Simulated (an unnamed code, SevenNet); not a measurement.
Rh2Ge (Pnma, No. 62, 12 atoms in the cell; start mp-22585): properties by level of theory

```json
[
 {"level (code)": "SevenNet-0", "equilibrium volume per atom (Å³/atom)": "14.51", "formation enthalpy (eV/atom)": "-0.502"},
 {"level (code)": "SevenNet-l3i5", "equilibrium volume per atom (Å³/atom)": "14.39", "formation enthalpy (eV/atom)": "-0.478"},
 {"level (code)": "LDA (unnamed code)", "equilibrium volume per atom (Å³/atom)": "13.40", "formation enthalpy (eV/atom)": "-0.485"},
 {"level (code)": "PBEsol (unnamed code)", "equilibrium volume per atom (Å³/atom)": "13.69", "formation enthalpy (eV/atom)": "-0.494"},
 {"level (code)": "PBE-D3(BJ) (unnamed code)", "equilibrium volume per atom (Å³/atom)": "13.80", "formation enthalpy (eV/atom)": "-0.507"},
 {"level (code)": "r²SCAN-D4 (unnamed code)", "equilibrium volume per atom (Å³/atom)": "13.77", "formation enthalpy (eV/atom)": "-0.482"}
]
```

Caveats: the relaxation could not lower the start's symmetry, so the cell can be a saddle point above a distorted one (SevenNet-0, SevenNet-l3i5, LDA, PBEsol, PBE-D3(BJ), r²SCAN-D4). The unnamed code's density-functional and Hartree–Fock values are scalar-relativistic unless marked +SOC, with PAW data made under PBE.

The crystal itself was run without spin with LDA, PBEsol, PBE-D3(BJ), r²SCAN-D4; a magnetic state was not tried in these runs.

The computed numbers hold no vibrational or temperature effects.

A start named mp-… is a Materials Project structure, which need not be a measured phase.

The unnamed code is a first-principles code.
